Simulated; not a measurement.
Input:

End structure of a constructed model of the (111) surface of fcc Ir, a layer of Cu in place of the second plane (bottom of the slab: a bare face, its two planes held):

```xyz
6
Lattice="2.7372 0.0000 0.0000 -1.3686 2.3705 0.0000 0.0000 0.0000 27.5000" Properties=species:S:1:pos:R:3 pbc="T T T"
Ir     0.0000     1.5803     8.2167
Ir     1.3686     0.7902    10.4516
Ir     0.0000     0.0000    12.6652
Ir     0.0000     1.5803    14.8807
Cu     1.3686     0.7902    17.0217
Ir     0.0000     0.0000    19.1102
```

Set-up: 6 atoms, 11.1 Å thick at the start with caps and adatoms (thin: gaps and levels are the slab's own); mesh 16x16x1; 0.1 eV smearing; dipole correction on; 2 atoms held, the rest relaxed; symmetry of the start imposed; no spin, no spin-orbit, no U. In PBE it is, or lies within 0.01 eV a 1x1 cell of, the lowest of the 2 structures of its composition computed so far; subsurface sites and larger cells were not tried.

Q: What work function of the top face does PBE run with an electronic-structure code give?

A: 5.70 eV
